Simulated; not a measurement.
System: LaI3 (Cmcm, No. 63; cell taken from a computed entry). Method: PBE0 (PAW).

Numerical settings: plane-wave cutoff 460 eV, 6×6×2 k mesh (along the axes of the cell as run), Fermi–Dirac smearing 0.01 eV, scalar-relativistic PAW data made under PBE.

Cell (relaxed with PBEsol):

LaI3 is taken in the orthorhombic space group Cmcm (No. 63), Pearson symbol oS16. Lattice parameters: a = 4.377 Å, b = 14.183 Å, c = 9.907 Å, α = 90.00°, β = 90.00°, γ = 90.00°. La on 4c is surrounded by 8 I at 3.159–3.394 Å. I1 on 8f is coordinated by 3 La at 3.266–3.394 Å (trigonal pyramidal). I2 on 4c is surrounded by 2 La at 3.159 Å (bent). (Neighbours: up to the widest gap in distance over summed covalent radii, below 1.35, at either atom; cation-cation and far metal-metal contacts left out.)
(The calculation used a cell of 8 atoms; values per cell refer to that cell.)

Predict the band gap, smallest direct gap on the k points sampled and Γ–Γ gap.


- band gap: 3.35 eV (on the SCF k mesh)
- smallest direct gap on the k points sampled: 3.56 eV
- Γ–Γ gap: 3.74 eV

Note: cell and atoms aren't relaxed at this level (largest force component 0.12 eV/Å, pressure 1.7 GPa).

Spin–orbit coupling is not included; with these elements it can move the gap by several tenths of an eV or more.

It cost around 50 core-minutes (rough) of CPU time.
